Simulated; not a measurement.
Take BN in the h-BN type structure (space group P6_3/mmc, No. 194; a = 2.500 Å, c = 6.413 Å; layered, stacked along the Cartesian z axis) as the base.

The change: cell and atoms relaxed at a pressure of 9 GPa.

Levels (PAW, earlier PAW set): PBEsol-D3(BJ) (420 eV, spin-orbit coupling left out); r2SCAN (500 eV, spin-orbit coupling left out); HSE06 (420 eV, spin-orbit coupling left out); PBEsol+SOC (420 eV, noncollinear with spin-orbit coupling).

One geometry, relaxed with PBEsol-D3(BJ), under each level:

| level | band gap | lowest conduction level above the VBM at special points |
|---|---|---|
| PBEsol-D3(BJ) | 3.87 eV | M 3.94 eV; H 4.37 eV; L 4.46 eV; K 5.28 eV |
| r2SCAN | 4.59 eV | M 4.66 eV; H 5.13 eV; L 5.17 eV; K 6.02 eV |
| HSE06 | ? | ? |
| PBEsol+SOC | 3.87 eV | M 3.94 eV; H 4.37 eV; L 4.46 eV; K 5.28 eV |

Problem. Give the withheld HSE06 results.

Solution. 
- HSE06, band gap: 5.32 eV
- HSE06, lowest conduction level above the VBM at special points: M 5.39 eV; H 5.87 eV; L 5.92 eV

Single points use the geometry relaxed with PBEsol-D3(BJ). Their cutoffs differ, which shifts pressures a little. The hybrid gap comes from the SCF mesh plus the semilocal run's edge points and a few special points and is an upper bound. The spin-orbit shifts are approximate. Load acts through the strain it causes; cell and atoms are relaxed under it. Stability against distortions was not tested. Competing high-pressure phases were not computed.
